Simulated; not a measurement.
For rock-salt LaN, PBEsol (PAW) gives:

```
Quantity                          Value
------------------------------  -------
equilibrium lattice constant a  5.252 Å
bulk modulus                    131 GPa
band gap at the measured cell   0.06 eV
```

Question: What does r²SCAN (PAW) give for the same quantities?

Answer: 
- lattice constant a: 5.305 Å (increases by 1.0 %)
- bulk modulus: 131 GPa (hardly moves)
- band gap at the measured cell: 0.21 eV (rises)

Changes are worked out from the printed values.

Unless a cell is named, each level is at its own relaxed cell (PBEsol 18.11, r²SCAN 18.66 Å³/atom).

Spin–orbit coupling is included only where a level's name says +SOC; with heavier elements it mostly lowers gaps and can invert bands. A gap of zero means that the bands touch or overlap. Density-functional gaps are differences of (generalised) Kohn–Sham levels.

The program's density-functional and Hartree–Fock values are scalar-relativistic unless marked +SOC, with PAW data made under PBE.

The program is a code for electronic structure.
